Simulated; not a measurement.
```xyz
4
Lattice="3.5061 0.0000 0.0000 0.0000 3.5061 0.0000 0.0000 0.0000 3.5061" Properties=species:S:1:pos:R:3 pbc="T T T"
Si     0.0000     0.0000     0.0000
Ni     0.0000     1.7531     1.7531
Ni     1.7531     0.0000     1.7531
Ni     1.7531     1.7531     0.0000
```

Calculation: PBE, DFPT electron-phonon coupling, linearised Boltzmann equation (plane waves, PAW, scalar-relativistic). Condition of this run: functional PBE, cell relaxed with it. How the cell was made: relaxed with this functional, without spin-orbit coupling.

Problem. What phonon-limited resistivity does this give at 300 K?

Solution. 40 μΩ·cm.

A metal at this level (no band gap). Only scattering by harmonic phonons is included (no impurities, grain boundaries, electron-electron scattering or thermal expansion). Spin-orbit coupling is left out. The run warned that the eigensolver left some states short of its tolerance. Halving the electron mesh (24x24x24) moves the resistivity by up to 8 % at 300 K. Smearing 0.20 eV; phonons on a 4x4x4 q mesh, which this run doesn't test.

Computed structure with no diffraction record at hand here (it may be known, metastable or hypothetical): Ni3Si (Pm-3m). Treated as nonmagnetic (a ferromagnetic start lost its moment, other orders weren't tried): Ni3Si (Pm-3m).
